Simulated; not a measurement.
# (Cd,Hg)S: CdHgS$_{2}$

A 16-atom cell of (Cd,Hg)S started in the zinc blende structure, site fractions Cd 0.500, Hg 0.500, short-range order -0.33 among the nearest mixed sites of the first mixed sublattice (0 is random, a negative value favours unlike neighbours), space group P-4m2 at the end, an ordered arrangement that its symmetry holds.

The mixing enthalpy is taken against the end members in the zinc blende type (which need not be the stable form of CdS and HgS), relaxed in the same cell and mesh.

Method: PBE (plane waves to 420 eV, PAW). Spin–orbit coupling is left out; with elements this heavy it can move edges by tenths of an eV. Its k-point mesh 4×4×4, Fermi–Dirac width 0.01 eV.

volume per atom: 26.40 Å³
Cd–S bonds (within 1.22 times the sum of covalent radii): 2.565 Å on average, from 2.565 to 2.565 (16)
Hg–S bonds (within 1.22 times the sum of covalent radii): 2.593 Å on average, from 2.593 to 2.593 (16)
mixing enthalpy per site of the mixed sublattice: 7 meV
departure of the mean lattice parameter from Vegard's line: under 0.15 %, inside the noise of the relaxations
PBE gap over the mesh and listed points off it: 0.22 eV

```
CELL_PARAMETERS angstrom
      0.00000     5.95953     5.95953
      5.94749     0.00000     5.95953
      5.94749     5.95953     0.00000
ATOMIC_POSITIONS crystal
  Cd 0.00000 0.00000 0.00000
  Hg 0.00000 0.00000 0.50000
  Hg 0.00000 0.50000 0.00000
  Cd 0.00000 0.50000 0.50000
  Cd 0.50000 0.00000 0.00000
  Hg 0.50000 0.00000 0.50000
  Hg 0.50000 0.50000 0.00000
  Cd 0.50000 0.50000 0.50000
  S  0.12707 0.12293 0.12293
  S  0.12293 0.12707 0.62707
  S  0.12293 0.62707 0.12707
  S  0.12707 0.62293 0.62293
  S  0.62707 0.12293 0.12293
  S  0.62293 0.12707 0.62707
  S  0.62293 0.62707 0.12707
  S  0.62707 0.62293 0.62293
```
